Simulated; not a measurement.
We consider GaSe (P-6m2, No. 187), described by r²SCAN+rVV10 (plane waves, PAW).

Rigid layers of the crystal as relaxed at this level are moved apart, starting from the relaxed spacing (run 1):

```
run  layer repeat (Å)  energy against free layers (meV/Å²)  gap on the mesh (eV)
---  ----------------  -----------------------------------  --------------------
1              8.0604                               -15.07                 1.451
2              8.2604                               -14.51                 1.604
3              8.6604                               -12.07                 1.863
4              9.2604                                -8.18                 2.117
5               11.26                                -2.34                 2.468
```

The lowest energy of these points lies at the relaxed layer repeat of 8.06 Å, which is the short end of the range: no closer spacing is shown.

Spin–orbit coupling is not included.

The program is a quantum-chemistry and plane-wave code.
